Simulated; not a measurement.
Input and output of a self-consistent single point for IrRu (P1, 2 atoms in the cell) (unnamed code).

Computed with LDA (PW92), PAW files made with PBE (plane waves; the unnamed code).

```yaml
crystal:
  lattice:
    - [2.72491, 0.00000, 0.00000]
    - [-1.36245, 2.35984, 0.00000]
    - [0.00000, 0.00000, 4.33070]
  atoms:
    - { symbol: Ru, position: [0.64266, 0.33724, 0.00432] }
    - { symbol: Ir, position: [0.02401, 0.99609, 0.49568] }
```

Reference input (self-consistent single point, DFT, PBEsol, plane waves, PAW files made with PBE): kpoints.mp_grid.grid = 11 11 6; hamiltonian.xc = pbesol; hamiltonian.pseudopotentials = {kind: paw} (an earlier, softer set of the program's PAW files); scf.occupations.method = fermi_dirac; scf.occupations.width = 0.01 Ry. This run's input differs from it in these lines:

Unnamed-code input:
```diff
@@ -12,3 +12,3 @@
 hamiltonian:
-  xc: pbesol
+  xc: lda
   pseudopotentials: { paw: { folder: ./paw }, kind: paw }
```

Log, with long lists cut:

```
SCF iter   1: F=—  HF=-17424.227735 eV  |F-HF|=—  |Δ(HF+E_count)|=         —  Δρ=1.36e-1  dr2=8.16e0  ethr=3.10e-3  ⟨swp⟩=4.4  Hψ=29423  notcnv=0
all-band conjugate gradients solve this SCF's bands
preconditioner: auto → none
SCF iter   2: F=—  HF=-17423.442092 eV  |F-HF|=—  |Δ(HF+E_count)|=   7.86e-1  Δρ=8.78e-2  dr2=4.00e0  ethr=3.10e-3  ⟨swp⟩=2.7  Hψ=14618  notcnv=0
   [... lines left out ...]
SCF iter   5: F=—  HF=-17422.903868 eV  |F-HF|=—  |Δ(HF+E_count)|=   5.95e-5  Δρ=6.54e-4  dr2=1.85e-4  ethr=3.14e-6  ⟨swp⟩=2.0  Hψ=11514  notcnv=0
SCF iter   6: F=—  HF=-17422.903829 eV  |F-HF|=—  |Δ(HF+E_count)|=   3.85e-5  Δρ=2.34e-4  dr2=3.77e-5  ethr=5.62e-7  ⟨swp⟩=2.0  Hψ=10728  notcnv=0
SCF iter   7: F=—  HF=-17422.903820 eV  |F-HF|=—  |Δ(HF+E_count)|=   9.34e-6  Δρ=6.38e-5  dr2=6.85e-7  ethr=1.14e-7  ⟨swp⟩=2.0  Hψ=10640  notcnv=0
SCF iter   8: F=-17422.903820 eV  HF=-17422.903820 eV  |F-HF|=6.64e-8  |Δ(HF+E_count)|=   9.29e-8  Δρ=1.98e-5  dr2=9.64e-8  ethr=3.03e-10  ⟨swp⟩=5.2  Hψ=33342  notcnv=0
SCF 1 converged in 8 iterations: F = -17422.903820 eV  dr2 = 9.64e-8
Free energy (F): -17422.903820 eV
Internal energy: -17422.794210 eV  (E = F + TS)
E sigma→0 (E₀):  -17422.849015 eV
Entropy (-TS):   -0.109610 eV (-54.805 meV/atom)
Fermi energy:    24.249972 eV
--- Forces (eV/Å), atoms counted from 1 ---
  atom   1  Ru     0.98907759    -0.18884787    -0.44864517
  atom   2  Ir    -0.98906867     0.18884894     0.44864999
--- Stress (GPa, compression-positive) ---
      -10.777698       1.337928      -0.978732
        1.337928     -10.786724      -0.000165
       -0.978732      -0.000165      -8.851939
  P = ⅓ Tr σ = -10.1388 GPa (-101.388 kbar)
  The stress holds the Pulay correction. Without it, at fixed plane waves, as pw.x and ABINIT print it: P = -10.3074 GPa
```

The run converged in 8 iterations. Against the reference run the pressure goes from -4.30 to -10.14 GPa and the largest force goes from 1.130 to 1.102 eV/Å.

The starting cell comes from a database of computed structures (which also holds hypothetical and non-ambient phases and stackings), without a prior relaxation at this level. Its atoms were displaced at random from the sites of space group no. 187. Spin polarisation is off. With a pressure of about -10 GPa the cell is away from its equilibrium volume at this level. Forces in this geometry exceed 1 eV/Å. The unnamed code's pressure includes its estimate of the finite-basis (Pulay) stress.

Cost on one core of a shared machine: roughly 30 s.
